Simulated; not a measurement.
Model: Si(100) 2x1 dimer surface, one row of 4 dimers, 5 layers, bottom layer H-capped and fixed, every top atom capped by H; cell 7.7 x 15.3 Å; H removed to leave two bare sites on neighbouring dimers; about 5 Å thick over its heavy atoms, 24 atoms held; the lower dihydride is canted and the layers over it are shifted sideways by a few tenths of an Å, alike in all states. These are PBE-D3(BJ) (plane waves to 420 eV, PAW) values and carry that method's errors. Sampling: 2x1x1 k points. Some slab states, those with an expected open shell, are spin-polarised and the others are not. Slab thickness, cell and mesh are as stated and are not converged limits. No zero-point or entropy terms are included. Relaxed states are local minima reached from one prepared geometry each.

One BCl3 a cell is brought to Si(100)-2x1:H with two bare sites on neighbouring dimers. Relaxed result near the molecule:

```
atom    x (Å)   y (Å)   z (Å)
------  -----  ------  ------
Si(3)   4.062   4.462   7.571
Si(33)  4.073   8.298   7.608
H(59)   8.859   8.314   9.012
H(61)   4.630  12.145   9.004
B(a0)   4.777   8.485   9.477
Cl(a1)  4.800   4.366   9.530
Cl(a2)  3.913   9.510  10.613
Cl(a3)  6.266   7.724   9.990
```

### Question
What is the energy change on arrival against the free BCl3 and the slab before, and how much of it is dispersion?

### Answer
-2.52 eV (negative: bound); the D3 term gives -0.37 eV of it. Bonds to the surface: Si(3)-Cl(a1) 2.10 Å, Si(33)-B(a0) 2.01 Å. A bond of the molecule or of the site has already stretched, broken or formed on arrival.
